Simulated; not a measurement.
This input is the reference run, GaSe in the beta-GaS type structure (space group P6_3/mmc, No. 194; layered, stacked along the Cartesian z axis), computed with PBE-D3(BJ) (PAW, no SOC), earlier PAW set:

Input:
```yaml
crystal:
  lattice:
    - [3.7694300703, 0, 0]
    - [-1.8847150352, 3.2644221987, 0]
    - [0, 0, 15.9641749033]
  atoms:
    - { symbol: Ga, position: [0.3333333333, 0.6666666667, 0.173466846] }
    - { symbol: Ga, position: [0.6666666667, 0.3333333333, 0.673466846] }
    - { symbol: Ga, position: [0.6666666667, 0.3333333333, 0.826533154] }
    - { symbol: Ga, position: [0.3333333333, 0.6666666667, 0.326533154] }
    - { symbol: Se, position: [0.3333333333, 0.6666666667, 0.5996521967] }
    - { symbol: Se, position: [0.6666666667, 0.3333333333, 0.0996521967] }
    - { symbol: Se, position: [0.6666666667, 0.3333333333, 0.4003478033] }
    - { symbol: Se, position: [0.3333333333, 0.6666666667, 0.9003478033] }
basis: { ecutwfc: 420, ecutrho_ratio: 4, xc_grid: 2, fft_grid_basis: typed }
kpoints: { mp_grid: { grid: [10, 10, 2] } }
hamiltonian:
  xc: pbe
  dispersion: d3bj
  pseudopotentials: { paw: { folder: ./paw }, kind: paw }
scf: { occupations: { method: fermi_dirac, width: 0.05 }, convergence: { dr2_threshold: 0.0000000008 } }
output: { forces: true, stress: true }
checkpoint: { write: state.ck, write_every: 1000 }
```

Problem. Write the input for this change: a free-standing slab of 4 layers (16 atoms, 4 a layer) is cut normal to the stacking axis, with 15 Å of vacuum and the in-plane cell relaxed.

Solution. 
Input:
```yaml
crystal:
  lattice:
    - [3.7694300703, 0, 0]
    - [1.8847150352, 3.2644221987, 0]
    - [0, 0, 43.7466196114]
  atoms:
    - { symbol: Se, position: [0.3333333333, 0.3333333333, 0.1714418181] }
    - { symbol: Ga, position: [0.6666666667, 0.6666666667, 0.1983785273] }
    - { symbol: Ga, position: [0.6666666667, 0.6666666667, 0.2542360389] }
    - { symbol: Se, position: [0.3333333333, 0.3333333333, 0.2811727481] }
    - { symbol: Se, position: [0.6666666667, 0.6666666667, 0.3539036293] }
    - { symbol: Ga, position: [0.3333333333, 0.3333333333, 0.3808403386] }
    - { symbol: Ga, position: [0.3333333333, 0.3333333333, 0.4366978502] }
    - { symbol: Se, position: [0.6666666667, 0.6666666667, 0.4636345594] }
    - { symbol: Se, position: [0.3333333333, 0.3333333333, 0.5363654406] }
    - { symbol: Ga, position: [0.6666666667, 0.6666666667, 0.5633021498] }
    - { symbol: Ga, position: [0.6666666667, 0.6666666667, 0.6191596614] }
    - { symbol: Se, position: [0.3333333333, 0.3333333333, 0.6460963707] }
    - { symbol: Se, position: [0.6666666667, 0.6666666667, 0.7188272519] }
    - { symbol: Ga, position: [0.3333333333, 0.3333333333, 0.7457639611] }
    - { symbol: Ga, position: [0.3333333333, 0.3333333333, 0.8016214727] }
    - { symbol: Se, position: [0.6666666667, 0.6666666667, 0.8285581819] }
basis: { ecutwfc: 420, ecutrho_ratio: 4, xc_grid: 2, fft_grid_basis: typed }
kpoints: { mp_grid: { grid: [10, 10, 1] } }
hamiltonian:
  xc: pbe
  dispersion: d3bj
  pseudopotentials: { paw: { folder: ./paw }, kind: paw }
scf: { occupations: { method: fermi_dirac, width: 0.05 } }
relax: { f_tol: 0.01, max_steps: 60, cell: { stress_tol: 0.02, fix: [c, alpha, beta] } }
output: { forces: true, stress: true }
checkpoint: { write: state.ck, write_every: 1000 }
```
This is the input that was run; other choices of cell and start would serve too.

Stability against distortions was not tested.
